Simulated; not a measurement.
A self-consistent single point of SiSbPt5 (P4/mmm, 7 atoms in the cell) with the unnamed code

Method: LDA (PW92), PAW files made with PBE (plane waves; the unnamed code).

Input as run:

Unnamed-code input:
```yaml
crystal:
  lattice:
    - [3.996380, 0.000000, 0.000000]
    - [0.000000, 3.996380, 0.000000]
    - [0.000000, 0.000000, 7.273090]
  atoms:
    - { symbol: Si, position: [0.000000, 0.000000, 0.500000] }
    - { symbol: Sb, position: [0.500000, 0.500000, 0.000000] }
    - { symbol: Pt, position: [0.000000, 0.500000, 0.300400] }
    - { symbol: Pt, position: [0.000000, 0.500000, 0.699600] }
    - { symbol: Pt, position: [0.500000, 0.000000, 0.300400] }
    - { symbol: Pt, position: [0.500000, 0.000000, 0.699600] }
    - { symbol: Pt, position: [0.000000, 0.000000, 0.000000] }
basis:
  ecutwfc: 420.0
kpoints:
  mp_grid: { grid: [6, 6, 3] }
hamiltonian:
  xc: lda
  pseudopotentials: { paw: { folder: ./paw }, kind: paw }
scf:
  occupations: { method: gaussian, width: 0.1 }
output:
  forces: true
  eigenvalues: true
  stress: true
```

Output (repeated stretches shortened):

```
WARN dft: RAYON_NUM_THREADS=1 ignored (pool sized by the plan → 1); use --threads N
Pseudopotentials: kind: paw
Pseudopotential: Si, paw, valence charge 4
Pseudopotential: Sb, paw, valence charge 15
Pseudopotential: Pt, paw, valence charge 18
Crystal: 7 atoms, lattice volume = 116.159 Å³
Basis set: ecut = 420 eV, 2289 PW (Γ)
Bands: 66, of which v1, the nominal top of the filled ones, is band 55 counted from 1 (54 counted from 0)
Symmetry: 16 space group operations
Space group: P4/mmm (ITA 123), of the structure as read, at distance tolerance 4.9e-5 Å
k-points: 20 of 108
PAW frozen core: Si, regenerated for the run's functional, and the local potential with it
PAW frozen core: Sb, regenerated for the run's functional, and the local potential with it
PAW frozen core: Pt, regenerated for the run's functional, and the local potential with it
Initial density: superposition of atomic densities (chi_scale 0.1, normalization cell, long waves kept (reshape's long-wave potential 0.03 eV rms))
Initial wavefunctions: pseudopotential atomic-orbital guess
Eigensolver: davidson
Functional: x = slater, c = lda
SCF iter   1: F=—  HF=-68181.597603 eV  |F-HF|=—  |Δ(HF+E_count)|=         —  Δρ=8.98e-2  dr2=1.14e1  ethr=3.10e-3  ⟨swp⟩=6.0  Hψ=4840  notcnv=0  defer=8
all-band conjugate gradients solve this SCF's bands
preconditioner: auto → Kerker (q_TF=auto, 2.700 Å⁻¹)
SCF iter   2: F=—  HF=-68179.352585 eV  |F-HF|=—  |Δ(HF+E_count)|=    2.25e0  Δρ=4.40e-2  dr2=2.94e0  ethr=3.10e-3  ⟨swp⟩=2.0  Hψ=2086  notcnv=0  defer=86
SCF iter   3: F=—  HF=-68178.647152 eV  |F-HF|=—  |Δ(HF+E_count)|=   7.05e-1  Δρ=6.59e-3  dr2=8.43e-2  ethr=2.70e-3  ⟨swp⟩=2.0  Hψ=1920  notcnv=0  defer=86
SCF iter   4: F=—  HF=-68178.634549 eV  |F-HF|=—  |Δ(HF+E_count)|=   1.26e-2  Δρ=1.54e-3  dr2=6.68e-3  ethr=7.74e-5  ⟨swp⟩=1.3  Hψ=1536  notcnv=0  defer=78
SCF iter   5: F=—  HF=-68178.633423 eV  |F-HF|=—  |Δ(HF+E_count)|=   1.13e-3  Δρ=6.15e-4  dr2=1.57e-3  ethr=6.13e-6  ⟨swp⟩=2.0  Hψ=1767  notcnv=0  defer=78
SCF iter   6: F=—  HF=-68178.633236 eV  |F-HF|=—  |Δ(HF+E_count)|=   1.87e-4  Δρ=2.06e-4  dr2=1.64e-4  ethr=1.44e-6  ⟨swp⟩=1.4  Hψ=1259  notcnv=0  defer=78
SCF iter   7: F=—  HF=-68178.633211 eV  |F-HF|=—  |Δ(HF+E_count)|=   2.54e-5  Δρ=7.18e-5  dr2=8.70e-6  ethr=1.50e-7  ⟨swp⟩=2.2  Hψ=1698  notcnv=0  defer=78
SCF iter   8: F=—  HF=-68178.633226 eV  |F-HF|=—  |Δ(HF+E_count)|=   1.48e-5  Δρ=2.60e-5  dr2=1.71e-6  ethr=7.98e-9  ⟨swp⟩=2.0  Hψ=1910  notcnv=0  defer=78
SCF iter   9: F=—  HF=-68178.633225 eV  |F-HF|=—  |Δ(HF+E_count)|=   5.48e-7  Δρ=9.13e-6  dr2=1.26e-7  ethr=1.57e-9  ⟨swp⟩=2.0  Hψ=1912  notcnv=0  defer=78
SCF iter  10: F=-68178.633225 eV  HF=-68178.633225 eV  |F-HF|=2.76e-9  |Δ(HF+E_count)|=   2.26e-8  Δρ=2.11e-6  dr2=8.01e-9  ethr=9.17e-11  ⟨swp⟩=10.3  Hψ=5518  notcnv=0
SCF 1 converged in 10 iterations: F = -68178.633225 eV  dr2 = 8.01e-9
SCF converged after 10 iterations
Free energy (F): -68178.633225 eV
Harris-Foulkes:  -68178.633225 eV  (|F-HF|=2.76e-9)
Internal energy: -68178.601422 eV  (E = F + TS)
E sigma→0 (E₀):  -68178.617324 eV
Entropy (-TS):   -0.031803 eV (-4.543 meV/atom)
Fermi energy:    18.997701 eV
--- Per-component energies (eV) ---
  E_band       = -1041.448054
  E_kinetic    = 3199.100597
  E_local      = -10011.775834  (includes V_loc(G=0)·N_el)
  E_nonlocal   = 1471.831300
  E_hartree    = 3890.261774
  E_xc         = -1311.933691
  E_vxc        = -1498.023984  (∫ρ·V_xc dr)
  E_paw        = -50916.053573  (= ΣΔE_a)
  E_vpaw       = -1983.112071  (= ΣTr[D̂ρ^β])
  E_aug_tail   = 0.005637  (compensation charges beyond the density's cutoff)
  E_ewald      = -14503.000315
  E_core_change = 2.962682  (= ΣΔE_core)
  E_smearing   = -0.031803  (= −TS)
  E_closure    = -0.000000  (closes the sum)
  Σ components = -68178.633225   (vs F -68178.633225, Δ=0.00e0)
--- Forces (eV/Å), atoms counted from 1 ---
  atom   1  Si    -0.00000000    -0.00000000     0.00000000
  atom   2  Sb     0.00000000    -0.00000000    -0.00000000
  atom   3  Pt    -0.00000000     0.00000000     0.00724672
  atom   4  Pt     0.00000000     0.00000000    -0.00724672
  atom   5  Pt    -0.00000000     0.00000000     0.00724672
  atom   6  Pt     0.00000000     0.00000000    -0.00724672
  atom   7  Pt     0.00000000     0.00000000     0.00000000
  max |Σ_I F_I| component: 1.73e-18 eV/Å
--- Stress (GPa, compression-positive) ---
      -12.519064      -0.000000      -0.000000
       -0.000000     -12.519064      -0.000000
       -0.000000      -0.000000     -10.697158
  P = ⅓ Tr σ = -11.9118 GPa (-119.118 kbar)
  The stress holds the Pulay correction. Without it, at fixed plane waves, as pw.x and ABINIT print it: P = -11.9534 GPa
--- Band table (eV; the first three rows and the last of 20) ---
  k-point 0: bands = ["-79.7550", "-79.7521", "-79.7381", "-79.7353", "-79.4807", "-33.9708", "-33.9708", "-33.9596", "-33.9596", "-33.8441", "-33.8029", "-33.7776", "-33.7278", "-33.6731", "-33.6731", "-33.6668", "-33.6668", "-33.5855", "-33.5855", [...]
  k-point 1: bands = ["-79.7550", "-79.7522", "-79.7381", "-79.7353", "-79.4807", "-33.9687", "-33.9687", "-33.9617", "-33.9617", "-33.8515", "-33.8027", "-33.7680", "-33.7280", "-33.6730", "-33.6730", "-33.6670", "-33.6670", "-33.5855", "-33.5855", [...]
  k-point 2: bands = ["-79.7539", "-79.7510", "-79.7392", "-79.7365", "-79.4807", "-33.9635", "-33.9634", "-33.9539", "-33.9522", "-33.8423", "-33.8068", "-33.7735", "-33.7303", "-33.6813", "-33.6808", "-33.6752", "-33.6744", "-33.5856", "-33.5848", [...]
  k-point 19: bands = ["-79.7465", "-79.7465", "-79.7437", "-79.7437", "-79.4807", "-34.0576", "-34.0432", "-33.8253", "-33.8253", "-33.8224", "-33.8190", "-33.8157", "-33.8116", "-33.7556", "-33.7556", "-33.5974", "-33.5918", "-33.5793", [...]
```

The run converged in 10 iterations.

The starting cell comes from a database of computed structures (which also holds hypothetical and non-ambient phases and stackings), without a prior relaxation at this level. Spin-orbit coupling is off. Spin polarisation is off. With a pressure of about -12 GPa the cell is away from its equilibrium volume at this level. The unnamed code's pressure includes its estimate of the finite-basis (Pulay) stress.
